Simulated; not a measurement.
Take SiC (space group P6_3mc, No. 186; a = 3.094 Å, c = 10.129 Å) as the base. Axes: x lies along a and z along c of the hexagonal cell.

Calculations: PBE, PAW, 420 eV (no SOC), earlier PAW set.

Strains are applied to the cell and any free atomic positions relax; under biaxial strain the out-of-plane vector relaxes too.

One change was made to it. Results:

| quantity | base | after |
|---|---|---|
| valence-band top at Γ (three highest levels, from the VBM) | 0.00, 0.00, -0.05 eV | 0.00, 0.00, -0.16 eV |
| smallest direct gap | 3.34 eV | 3.31 eV |
| shortest interatomic distance | 1.893 Å | 1.881 Å |

Q: Which of these changes matches the shifts?
A. strain tensor (xx, yy, zz, yz, xz, xy) = (+0.37, −0.58, +1.66, −0.30, −2.12, +1.21) %
B. biaxial strain −0.90 %, plane normal [001], relaxed out of plane
C. biaxial strain −1.54 %, plane normal [001], relaxed out of plane
D. tensor shear ε_xz = +1.93 %
E. biaxial strain −1.66 %, plane normal [001], relaxed out of plane

A: B, biaxial strain −0.90 %, plane normal [001], relaxed out of plane. For comparison, the valence-band top at Γ in the other runs: strain tensor (xx, yy, zz, yz, xz, xy) = (+0.37, −0.58, +1.66, −0.30, −2.12, +1.21) % gives 0.00, -0.15, -0.43 eV; biaxial strain −1.54 %, plane normal [001], relaxed out of plane gives 0.00, 0.00, -0.24 eV; tensor shear ε_xz = +1.93 % gives 0.00, -0.13, -0.30 eV; biaxial strain −1.66 %, plane normal [001], relaxed out of plane gives 0.00, 0.00, -0.26 eV.

Whether these cells are dynamically stable was not tested.
